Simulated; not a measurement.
Base system: SnS₂ in the CdI2 type structure (space group P-3m1, No. 164; a = 3.6695 Å, c = 5.8076 Å; layered, stacked along the Cartesian z axis).

Calculations: PBE-D3(BJ) (plane waves to 420 eV, PAW, spin-orbit coupling left out), earlier PAW set.

Before the change:

The band gap comes out as 1.27 eV and the volume per atom is 22.57 Å³.

One thing is altered: the layers are restacked (one layer a cell, next layer shifted by a/√3 the other way, start R-3m; a/√3 is a third of the long diagonal of a hexagonal layer's cell, and shifts in brackets are in units of the in-plane vectors) and relaxed.

Starting cell:

```yaml
crystal:
  lattice:
    - [-3.66945, 0.00000, 0.00000]
    - [-1.83473, -3.17784, 0.00000]
    - [-1.83473, -1.05928, 5.80763]
  atoms:
    - { symbol: S, position: [0.33333, 0.33333, 0.00000] }
    - { symbol: Sn, position: [0.91515, 0.91515, 0.25455] }
    - { symbol: S, position: [0.49697, 0.49697, 0.50910] }
```

Q: What happens to the band gap, volume per atom, gap between layers and energy relative to the base?

A: The band gap increases by 0.13 eV (1.27 eV → 1.40 eV); the volume per atom rises by 2.824 Å³ (22.57 Å³ → 25.40 Å³); the gap between layers comes out as 3.61 Å; the energy increases by 30 meV/atom.

Stability against distortions was not tested.

The program is an electronic-structure code.
